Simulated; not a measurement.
N on the 1x1 (0001) surface of hcp Y, one in a 2x2 cell, energies for each (46.3 Å²). Energies are against ½ N2(g), without zero-point or thermal terms; each row is named by its start.

The numbers are results of PBE (plane waves to 420 eV, PAW), not measurements.

Slab: 17 atoms, 8.4 Å thick at the start under the adsorbate (thin: gaps and levels are the slab's own); k 5x5x1, smearing 0.1 eV, dipole-corrected; 8 atoms held, the rest relaxed; each run with such symmetry as its start has; spin where the adsorbate may keep a moment, no spin-orbit, no U, no dispersion correction.

A negative adsorption energy means that the adsorbate is more stable on the surface than in its reference. Starts that drift may end in the same place. Heights count from the host atoms within 0.3 Å of the top one. The moment is the whole cell's, not nitrogen's alone: part of it sits on Y atoms, even in the held layers. A dash marks a run without spin.

| starting site | E_ads (eV) | height (Å) | nearest host atom (Å) | bonded to | Δ work function (eV) | lateral drift (Å) | moment (μB) |
|---|---|---|---|---|---|---|---|
| top Y | 1.41 | 1.51 | Y 1.94 | Y | 0.85 | 0.0 | 4.3 |
| hollow Y-Y-Y | -2.43 | 0.73 | Y 2.12 | 3 Y | 0.23 | 0.0 | – |
| hollow Y-Y-Y over Y at depth 2.8 Å | -2.86 | -0.08 | Y 2.13 | 4 Y | -0.01 | 0.0 | – |
| bridge Y-Y (span 3.7 Å) | -2.86 | -0.07 | Y 2.13 | 4 Y | 0.00 | 1.1 | – |
